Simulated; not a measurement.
Start from AlN in the wurtzite structure (space group P6_3mc, No. 186; a = 3.1302 Å, c = 5.0180 Å). Axes: x lies along a and z along c of the hexagonal cell.

The values are results of PBE (PAW, no spin-orbit coupling), not measurements.

For the base:

```
Item                                  Result
---------------------  ---------------------
Valence-band top at Γ  0.00, -0.20, -0.20 eV
```

It is then changed as follows: tensor shear ε_xz = +0.67 % (engineering shear γ = 0.0134); the atoms relax in the strained cell.

Problem. Predict the new valence-band top at Γ and stress.

Solution. The valence-band top at Γ (three highest levels, from the VBM) changes from 0.00, -0.20, -0.20 eV to 0.00, -0.21, -0.22 eV; the stress (xx, yy, zz, yz, xz, xy; compression positive) amounts to (-0.02, 0.01, 0.03, 0.00, -1.49, 0.00) GPa.

The levels and masses belong to the bands next to the band gap. Stability against distortions was not tested.
